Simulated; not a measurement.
Take TaS2 in the CdI2 type structure (space group P-3m1, No. 164; a = 3.277 Å, c = 5.587 Å; layered, stacked along the Cartesian z axis; relaxed with 0.1 eV smearing) as the base. Axes: x lies along a and z along c of the hexagonal cell.

Method: plane-wave PAW DFT at the PBEsol-D3(BJ) level (unnamed code 420 eV), no spin-orbit coupling.

Before the change:

The pressure comes out as 0.0 GPa.

The change: tensile biaxial strain of 4.71 % in the plane normal to [001], as in epitaxy on a mismatched substrate; the out-of-plane cell vector and the atoms relax.

**Question.** How does this affect the pressure?

**Answer.** The pressure (mean of the normal stresses, compression positive) goes from zero to -5.9 GPa.

**Question.** What does the calculation give for the ratio −ε⊥/ε∥ after the change?

**Answer.** The ratio −ε⊥/ε∥ amounts to 0.45.

No phonon test of stability was made. The final runs are not spin-polarised. An odd electron count without spin: TaS2.
